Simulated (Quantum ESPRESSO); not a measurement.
# A self-consistent single point of a (110) slab of Mo3Si (cut from a parent of space group no. 223; 16 atoms in the cell) with Quantum ESPRESSO

Method: PBE, GBRV 1.5 ultrasoft (PBE) pseudopotentials (plane waves; Quantum ESPRESSO).

The input file:

```fortran
&CONTROL
 calculation = 'scf'
 prefix = 'Mo3Si'
 outdir = './work'
 pseudo_dir = './'
 tprnfor = .true.
 tefield = .true.
 dipfield = .true.
/
&SYSTEM
 ibrav = 8
 celldm(1) = 9.1428086855
 celldm(2) = 1.414213567703
 celldm(3) = 3.317600098880
 nat = 16
 ntyp = 2
 ecutwfc = 40
 ecutrho = 320
 occupations = 'smearing'
 smearing = 'cold'
 degauss = 0.0073499
 edir = 3
 emaxpos = 0.970
 eopreg = 0.05
 eamp = 0.0
/
&ELECTRONS
 conv_thr = 1.0d-10
 mixing_beta = 0.2
 mixing_mode = 'local-TF'
/
ATOMIC_SPECIES
Si    28.0850  si_pbe_v1.uspp.F.UPF
Mo    95.9500  mo_pbe_v1.uspp.F.UPF
ATOMIC_POSITIONS {crystal}
Si    0.5000000000    0.3679890000    0.4192170000
Si    0.0000000000    0.8679890000    0.4192170000
Si    0.5000000000    0.8679890000    0.6346420000
Si    0.0000000000    0.3679890000    0.6346420000
Mo    0.5000000000    0.9929890000    0.3653640000
Mo    0.0000000000    0.4929890000    0.4730770000
Mo    0.0000000000    0.2429890000    0.3653640000
Mo    0.5000000000    0.7429890000    0.4730770000
Mo    0.2500000000    0.6179890000    0.3115050000
Mo    0.7500000000    0.6179890000    0.3115050000
Mo    0.5000000000    0.4929890000    0.5807830000
Mo    0.0000000000    0.9929890000    0.6884950000
Mo    0.0000000000    0.7429890000    0.5807830000
Mo    0.5000000000    0.2429890000    0.6884950000
Mo    0.2500000000    0.1179890000    0.5269300000
Mo    0.7500000000    0.1179890000    0.5269300000
K_POINTS {automatic}
4 3 1  0 0 0
```

Log, with long lists cut:

```
     Presently no symmetry can be used with electric field
     G-vector sticks info
     --------------------
     sticks:   dense  smooth     PW     G-vecs:    dense   smooth      PW
     Sum        3009    1501    417               346561   122459   18245

     bravais-lattice index     =            8
     lattice parameter (alat)  =       9.1428  a.u.
     unit-cell volume          =    3585.7329 (a.u.)^3
     number of atoms/cell      =           16
     number of atomic types    =            2
     number of electrons       =       184.00
     number of Kohn-Sham states=          110
     kinetic-energy cutoff     =      40.0000  Ry
     charge density cutoff     =     320.0000  Ry
     scf convergence threshold =      1.0E-10
     mixing beta               =       0.2000
     number of iterations used =            8  local-TF  mixing
     Exchange-correlation= SLA  PW   PBE  PBE
                           (   1   4   3   4   0   0   0)

     crystal axes: (cart. coord. in units of alat)
               a(1) = (   1.000000   0.000000   0.000000 )
               a(2) = (   0.000000   1.414214   0.000000 )
               a(3) = (   0.000000   0.000000   3.317600 )

     reciprocal axes: (cart. coord. in units 2 pi/alat)
               b(1) = (  1.000000  0.000000  0.000000 )
               b(2) = (  0.000000  0.707107  0.000000 )
               b(3) = (  0.000000  0.000000  0.301423 )

     ./si_pbe_v1.uspp.F.UPF
     Pseudo is Ultrasoft + core correction, Zval =  4.0
     Using radial grid of  899 points,  6 beta functions with:
     Q(r) pseudized with  8 coefficients,  rinner =    0.900   0.900   0.900
                                                       0.900   0.900

     ./mo_pbe_v1.uspp.F.UPF
     Pseudo is Ultrasoft + core correction, Zval = 14.0
     Using radial grid of  889 points,  6 beta functions with:
     Q(r) pseudized with  6 coefficients,  rinner =    1.000   1.000   1.000
   [... lines left out ...]

     number of k points=     7  Marzari-Vanderbilt smearing, width (Ry)=  0.0073
                       cart. coord. in units 2pi/alat
        k(    1) = (   0.0000000   0.0000000   0.0000000), wk =   0.1666667
        k(    2) = (   0.0000000   0.2357023   0.0000000), wk =   0.3333333
        k(    3) = (   0.2500000   0.0000000   0.0000000), wk =   0.3333333
        k(    4) = (   0.2500000   0.2357023   0.0000000), wk =   0.3333333
        k(    5) = (   0.2500000  -0.2357023   0.0000000), wk =   0.3333333
        k(    6) = (  -0.5000000   0.0000000   0.0000000), wk =   0.1666667
        k(    7) = (  -0.5000000   0.2357023   0.0000000), wk =   0.3333333

     Dense  grid:   346561 G-vectors     FFT dimensions: (  54,  75, 180)

     Smooth grid:   122459 G-vectors     FFT dimensions: (  40,  54, 125)

     Initial potential from superposition of free atoms

     starting charge     183.9846, renormalised to     184.0000

     negative rho (up, down):  1.985E-03 0.000E+00

     Adding external electric field

     Computed dipole along edir(3) :
        Dipole                0.0026 Ry au,          0.0065 Debye
        Dipole field          0.0000 Ry au,

        Potential amp.       -0.0005 Ry
        Total length         28.8156 bohr
     Self-consistent Calculation

     iteration #  1     ecut=    40.00 Ry     beta= 0.20
     Davidson diagonalization with overlap
     ethr =  1.00E-02,  avg # of iterations =  2.0

     negative rho (up, down):  1.026E-04 0.000E+00

     Adding external electric field

     Computed dipole along edir(3) :
        Dipole                0.0250 Ry au,          0.0636 Debye
        Dipole field          0.0001 Ry au,

        Potential amp.       -0.0051 Ry
        Total length         28.8156 bohr

     total energy              =   -1710.34899281 Ry
     estimated scf accuracy    <       7.86268751 Ry

     iteration #  2     ecut=    40.00 Ry     beta= 0.20
     Davidson diagonalization with overlap
     ethr =  4.27E-03,  avg # of iterations =  1.0

     negative rho (up, down):  3.330E-07 0.000E+00

     Adding external electric field

     Computed dipole along edir(3) :
        Dipole                0.0667 Ry au,          0.1695 Debye
        Dipole field          0.0002 Ry au,

        Potential amp.       -0.0135 Ry
   [... lines left out ...]

     iteration # 33     ecut=    40.00 Ry     beta= 0.20
     Davidson diagonalization with overlap
     ethr =  2.45E-13,  avg # of iterations =  2.0

     negative rho (up, down):  1.813E-03 0.000E+00

     Adding external electric field

     Computed dipole along edir(3) :
        Dipole                0.3904 Ry au,          0.9923 Debye
        Dipole field          0.0014 Ry au,

        Potential amp.       -0.0789 Ry
        Total length         28.8156 bohr

     total energy              =   -1709.82129216 Ry
     estimated scf accuracy    <          1.6E-10 Ry

     iteration # 34     ecut=    40.00 Ry     beta= 0.20
     Davidson diagonalization with overlap
     ethr =  1.00E-13,  avg # of iterations =  1.6

     negative rho (up, down):  1.813E-03 0.000E+00

     Adding external electric field

     Computed dipole along edir(3) :
        Dipole                0.3904 Ry au,          0.9923 Debye
        Dipole field          0.0014 Ry au,

        Potential amp.       -0.0788 Ry
        Total length         28.8156 bohr
     End of self-consistent calculation

          k = 0.0000 0.0000 0.0000 ( 15261 PWs)   bands (ev):

   -54.7910 -54.6525 -54.5851 -54.4830 -54.4548 -54.4122 -54.3708 -54.3246
   -54.2842 -54.2640 -54.2362 -54.0083 -30.1250 -29.7471 -29.6961 -29.5889
   -29.1035 -29.0784 -28.9535 -28.8973 -28.8850 -28.7516 -28.6726 -28.6364
   -28.5867 -28.5437 -28.5335 -28.5011 -28.4720 -28.4567 -28.4379 -28.4199
   -28.4121 -28.3615 -28.3472 -28.3467 -28.3120 -28.2786 -28.2275 -28.2204
   -28.1944 -28.1843 -28.1480 -28.0106 -27.7093 -27.6806 -27.5828 -27.1687
    -3.3292  -2.3179  -2.1958  -1.8264   1.0095   1.1997   1.5644   1.5679
     1.6995   1.8058   2.0337   2.0955   2.2951   2.3539   2.5663   2.7892
     2.8091   2.8652   2.8954   3.0559   3.1638   3.1752   3.3175   3.3342
     3.8018   3.9851   4.1765   4.4739   4.6311   4.7493   4.8048   4.8829
     4.9777   5.1469   5.2252   5.2367   5.6042   5.9109   5.9657   6.1222
     6.2661   6.3562   6.4784   6.6088   6.6742   6.8274   7.1488   7.1539
     7.2340   7.5637   7.5726   7.6837   7.7866   7.8293   7.8678   8.1024
     8.2764   8.4462   8.4924   8.7467   9.0042   9.0756

          k = 0.0000 0.2357 0.0000 ( 15376 PWs)   bands (ev):

   -54.7868 -54.6578 -54.5885 -54.4764 -54.4602 -54.4107 -54.3709 -54.3057
   -54.3052 -54.2590 -54.2375 -54.0083 -30.1224 -29.7486 -29.7005 -29.6152
   -29.0428 -29.0233 -28.9739 -28.9428 -28.9028 -28.7423 -28.6613 -28.6593
   -28.6038 -28.5328 -28.5260 -28.5041 -28.4939 -28.4746 -28.4554 -28.4092
   -28.3664 -28.3660 -28.3296 -28.3227 -28.3128 -28.2509 -28.2378 -28.2243
   -28.1956 -28.1945 -28.1656 -28.0293 -27.7042 -27.6865 -27.5829 -27.1688
    -3.0313  -2.4503  -2.2501  -2.0238   0.9409   1.2271   1.3039   1.6473
     1.7012   1.9577   2.0318   2.0513   2.3529   2.3970   2.4687   2.5239
     2.6972   2.9276   3.0430   3.1582   3.2806   3.5353   3.6393   3.6958
     3.7308   3.8570   4.1750   4.3293   4.3708   4.5148   4.5971   4.8060
     4.8158   4.9400   5.0181   5.2885   5.7059   5.8211   6.1955   6.2822
     6.3913   6.4102   6.4720   6.6288   6.8031   6.8560   6.9646   7.0791
   [... lines left out ...]
     the Fermi energy is     6.4828 ev
!    total energy              =   -1709.82129216 Ry
   [... lines left out ...]

     negative rho (up, down):  1.813E-03 0.000E+00

     Forces acting on atoms (cartesian axes, Ry/au):

     atom    1 type  1   force =     0.00000000   -0.01002058   -0.03343537
     atom    2 type  1   force =    -0.00000000    0.01002157   -0.03344361
     atom    3 type  1   force =    -0.00000000    0.01662780    0.02030226
     atom    4 type  1   force =     0.00000000   -0.01662944    0.02030533
     atom    5 type  2   force =     0.00000001    0.01933171    0.00939381
     atom    6 type  2   force =    -0.00000000   -0.03567075   -0.03809161
     atom    7 type  2   force =    -0.00000000   -0.01933550    0.00940953
     atom    8 type  2   force =    -0.00000000    0.03566881   -0.03811181
     atom    9 type  2   force =    -0.00000248    0.00001196    0.05126862
     atom   10 type  2   force =     0.00000249    0.00001196    0.05126862
     atom   11 type  2   force =    -0.00000001   -0.05433336    0.05068442
     atom   12 type  2   force =    -0.00000000    0.04872207   -0.06483151
     atom   13 type  2   force =    -0.00000000    0.05433356    0.05069666
     atom   14 type  2   force =     0.00000001   -0.04870518   -0.06484409
     atom   15 type  2   force =    -0.00000212   -0.00001732    0.00471437
     atom   16 type  2   force =     0.00000212   -0.00001731    0.00471437

     Total force =     0.199213     Total SCF correction =     0.000016

   JOB DONE.
```

The run converged in 34 iterations.

The starting cell has typed, rounded lattice constants, without a prior relaxation at this level. The slab is cut from that crystal, and its faces are unrelaxed. Its lattice was rescaled in the plane by a random factor within 2.5 % of one. Spin polarisation is off. Forces in this geometry exceed 1 eV/Å.

Cost on one core of a shared machine: roughly 10 min.
